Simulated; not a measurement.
## (Ti,Al)(N,C): AlTi7C4N4

A 16-atom cell of (Ti,Al)(N,C) started in the rock salt structure, site fractions Ti 0.875, Al 0.125, N 0.500, C 0.500, short-range order in the first shell -0.14 on the Ti/Al sites and -0.17 on the N/C sites (0 is random, a negative value favours unlike neighbours), space group C2 at the end.

The mixing enthalpy is taken against the end members in the rock salt type (which need not be the stable form of AlN and AlC), relaxed in the same cell and mesh.

Method: PBE (plane waves to 420 eV, PAW). No spin–orbit coupling; the runs are not spin-polarised. Its k-point mesh 6×6×6, Fermi–Dirac width 0.05 eV.

- volume per atom: 9.78 Å³
- N–Ti bonds: 2.146 Å on average, from 2.130 to 2.180 (21)
- C–Ti bonds: 2.136 Å on average, from 2.123 to 2.155 (21)
- Al–C bonds: 2.128 Å on average, from 2.124 to 2.135 (3)
- Al–N bonds: 2.114 Å on average, from 2.104 to 2.119 (3)
- mixing enthalpy per site of the first mixed sublattice: -12 meV
- departure of the mean lattice parameter from Vegard's line: under 0.15 %, inside the noise of the relaxations

```xyz
16
Lattice="0.0021 4.2768 4.2749 4.2816 0.0000 4.2770 4.2796 4.2768 0.0021" Properties=species:S:1:pos:R:3 pbc="T T T"
Ti     0.0000     0.0023     0.0000
Ti     2.1253     2.1401    -0.0131
Ti     2.1408    -0.0059     2.1385
Ti     4.2871     2.1390     2.1350
Ti    -0.0055     2.1390     2.1420
Al     2.1408     4.2784     2.1385
Ti     2.1563     2.1401     4.2901
Ti     4.2816     4.2684     4.2770
N      2.1408     2.1744     2.1385
C      4.2651     4.2712     2.1397
C      4.2816     2.1363     4.2770
N      6.4213     4.2701     4.2969
N      2.1419     4.2701     4.2571
N      4.2816     6.4138     4.2770
C      4.2982     4.2712     6.4144
C      6.4224     6.4136     6.4155
```
